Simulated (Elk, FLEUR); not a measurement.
**Pr3Hf (I4/mmm, 4 atoms in the cell) computed with different codes at matched settings**

Self-consistent single point.

```
Pr3Hf
1.0
   -2.52539     2.52539     4.97672
    2.52539    -2.52539     4.97672
    2.52539     2.52539    -4.97672
Pr Hf
3 1
Direct
  0.75000   0.25000   0.50000
  0.25000   0.75000   0.50000
  0.50000   0.50000   0.00000
  0.00000   0.00000   0.00000
```
Moments meant for the start (each program seeds them in its own way; μB, in the order of the atoms Pr Pr Pr Hf): 2.0 2.0 2.0 0.0.

All programs got the same cell, k-point mesh and kind of occupations, and the same starting moments (in FLEUR's words: jspins = 2; fermiSmearingEnergy = 0.00367493 Htr; mesh (inpgen div1-3) = 6 6 6); potentials, basis and cutoffs are each program's usual ones.

```csv
code,model,size of the net moment (μB/atom),cutoff
FLEUR,"LDA (Vosko-Wilk-Nusair), all-electron FLAPW (FLEUR), scalar-relativistic valence",1.90,Kmax 3.8 1/bohr
Elk,"LDA (PW92), all-electron FP-LAPW, Elk's shipped species files, APW+lo basis with extra local orbitals",1.90,rgkmax 7.5
```

The spread over the programs that give each value: size of the net moment within 0.00 μB/atom.

The starting cell comes from a database of computed structures (which also holds hypothetical and non-ambient phases and stackings), without a prior relaxation at this level. On FLEUR's run: Spin-orbit coupling is off. The magnetic order is the one reached from the typed start; others were not searched systematically. With U or open f shells several self-consistent states can exist. The f electrons are in the valence without U or exact exchange, which can misplace them near the Fermi level. Spin-orbit terms, which matter for f shells, are left out. Values depend on the basis (sphere radii, cutoffs, local orbitals), which need not be converged.

The two programs agree on the net moment here. What could make programs differ in such a comparison, and what cannot be compared?

Differences between programs can come from the potentials, where these differ, and from what each basis and cutoff leave unconverged. The zero of total energies and Fermi levels follows the potentials and each program's conventions, so they are not compared here. FLEUR and Elk treat all electrons, but the usual bases taken here (sphere radii, linearisation, local orbitals, empty states) were not tested for convergence, so the values are no reference for the others. Site moments depend on each program's spheres or projections; the total moment of the cell does not.

Left out of this page: unnamed code (with a known weakness of the program); Quantum ESPRESSO and GPAW (stopped by limits of time or memory).
